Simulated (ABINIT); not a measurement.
ABINIT run on Cu (Fm-3m, 1 atom in the cell): self-consistent single point.

Level of theory: PBEsol, PAW (JTH v2.0 PBE PAW, files made for PBE) (plane waves; ABINIT 10.0.3).

```yaml
crystal:
  lattice:
    - [0.00000, 1.80660, 1.80660]
    - [1.80660, 0.00000, 1.80660]
    - [1.80660, 1.80660, 0.00000]
  atoms:
    - { symbol: Cu, position: [0.00000, 0.00000, 0.00000] }
```

Reference input (self-consistent single point, DFT, PBE, plane waves, PAW (JTH v2.0 PBE PAW)): pseudos = [Cu.GGA_PBE-JTH.xml]; ecut = 60 Ry; pawecutdg = 120 Ry; pawxcdev = 0; occopt = 3; tsmear = 0.136 eV; ngkpt = 16 16 16; nshiftk = 1; shiftk = 0 0 0; potentials = JTH v2.0 PBE PAW; nband = 15; kptopt = 1. This run's input differs from it in these lines:

```diff
@@ -16,2 +16,3 @@
 pawxcdev 0
+ixc -116133
 occopt 3
```

Output (repeated stretches shortened):

```
--- !BeginCycle
solver: {iscf: 17, nstep: 100, nline: 4, wfoptalg: 10, }
tolerances: {tolvrs: 1.00E-10, }
...

     iter   Etot(hartree)      deltaE(h)  residm     nres2
 ETOT  1  -193.98710484044    -1.940E+02 6.551E+01 3.385E+01
 ETOT  2  -198.19942397555    -4.212E+00 3.212E-01 2.339E+02
 ETOT  3  -197.93419830017     2.652E-01 1.319E-01 4.080E+01
 ETOT  4  -197.86088846584     7.331E-02 4.219E-02 2.813E+00
 ETOT  5  -197.85495490025     5.934E-03 5.709E-02 1.057E+00
   [... 12 lines left out ...]
 ETOT 18  -197.85214115664    -6.253E-13 9.433E-05 1.001E-09
 ETOT 19  -197.85214115664    -5.400E-13 4.438E-05 4.300E-10
 ETOT 20  -197.85214115664    -1.705E-13 9.342E-05 2.271E-10
 ETOT 21  -197.85214115664     2.274E-13 4.239E-05 7.090E-11
 At SCF step   21       nres2   =  7.09E-11 < tolvrs=  1.00E-10 =>converged.

 Cartesian components of stress tensor (hartree/bohr^3)
  sigma(1 1)=  2.17147042E-04  sigma(3 2)=  0.00000000E+00
  sigma(2 2)=  2.17147042E-04  sigma(3 1)=  0.00000000E+00
  sigma(3 3)=  2.17147042E-04  sigma(2 1)=  0.00000000E+00

 ----iterations are completed or convergence reached----

 reduced coordinates (array xred) for    1 atoms
       0.000000000000      0.000000000000      0.000000000000
 cartesian forces (eV/Angstrom) at end:
    1     -0.00000000000000    -0.00000000000000    -0.00000000000000
 frms,max,avg= 0.0000000E+00 0.0000000E+00   0.000E+00  0.000E+00  0.000E+00 e/A
 length scales=  4.828101076023  4.828101076023  4.828101076023 bohr
              =  2.554921050200  2.554921050200  2.554921050200 angstroms
   [... lines left out ...]
 Fermi (or HOMO) energy (eV) =   6.91852   Average Vxc (eV)= -12.15183
   [... lines left out ...]
'-kT*entropy'       : -6.96395528128624E-04
total_energy        : -1.97852144825729E+02
total_energy_eV     : -5.38383066037724E+03
...

-Cartesian components of stress tensor (GPa)         [Pressure= -6.3887E+00 GPa]
- sigma(1 1)=  6.38868547E+00  sigma(3 2)=  0.00000000E+00
- sigma(2 2)=  6.38868547E+00  sigma(3 1)=  0.00000000E+00
- sigma(3 3)=  6.38868547E+00  sigma(2 1)=  0.00000000E+00

 Calculation completed.
```

The run converged in 21 iterations. Against the reference run the pressure goes from 1.43 to -6.39 GPa.

The starting cell comes from a database of computed structures (which also holds hypothetical and non-ambient phases and stackings), without a prior relaxation at this level. Its lattice was rescaled by a random factor within 2.5 % of one. Spin polarisation is off. The potentials were made for another functional than the one used. With a pressure of about -6 GPa the cell is away from its equilibrium volume at this level.
